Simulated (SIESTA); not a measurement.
Parameter sweep on La (P-1, 2 atoms in the cell)

```yaml
crystal:
  lattice:
    - [3.76095, 0.00000, 0.00000]
    - [-1.88048, 3.25708, 0.00000]
    - [0.00000, 0.00000, 6.10626]
  atoms:
    - { symbol: La, position: [0.32911, 0.66801, 0.24874] }
    - { symbol: La, position: [0.67089, 0.33199, 0.75126] }
```

Base run A: GGA PBE, numerical atomic orbitals DZP, PseudoDojo PBE standard norm-conserving potentials (rewritten from UPF to PSML) (SIESTA), self-consistent single point.

Its settings: XC.functional = GGA; XC.authors = PBE; potentials = PseudoDojo PBE standard; PAO.BasisSize = DZP; PAO.EnergyShift = 0.005 Ry; MeshCutoff = 300 Ry; kgrid.MonkhorstPack = 8 8 5; OccupationFunction = FD; ElectronicTemperature = 100 meV; MaxSCFIterations = 150; SCF.Mixer.Method = Pulay; SCF.Mixer.Weight = 0.25; SCF.Mixer.History = 8; SCF.DM.Tolerance = 1.0E-04.

The starting cell was generated: these elements placed on a structure prototype, without a prior relaxation; it need not be a known phase or ordering of this composition. Its atoms were displaced at random from the sites of space group no. 194. Values carry the incompleteness of an atom-centred basis.

ΔF is the free energy per atom less that of run A. 

Run A gave: pressure (GPa) 2.56; largest force (eV/Å) 0.038.

Runs:
- B: PAO.EnergyShift = 0.0005 Ry
- C: PAO.EnergyShift = 0.001 Ry
- D: PAO.EnergyShift = 0.002 Ry
- E: PAO.EnergyShift = 0.01 Ry
- F: PAO.EnergyShift = 0.02 Ry
- G: PAO.EnergyShift = 0.05 Ry

Question: What does run F change against A?

Answer: The free energy goes up by 883 meV/atom, the pressure goes from 2.56 to -0.85 GPa and the largest force goes from 0.038 to 0.024 eV/Å.

Question: What does run C change against A?

Answer: The free energy drops by 183 meV/atom, the pressure goes from 2.56 to 2.84 GPa and the largest force hardly changes (0.038 to 0.039 eV/Å).

Question: What does run G change against A?

Answer: The free energy goes up by 2.90 eV/atom, the pressure goes from 2.56 to -2.07 GPa and the largest force goes from 0.038 to 0.061 eV/Å.

```
run  ΔF (meV/atom)  pressure (GPa)  largest force (eV/Å)
---  -------------  --------------  --------------------
A             0.00            2.56                 0.038
B           -205.8            2.97                 0.040
C           -183.2            2.84                 0.039
D           -134.6            2.76                 0.038
E            249.9            0.62                 0.038
F            883.0           -0.85                 0.024
G           2901.4           -2.07                 0.061
```
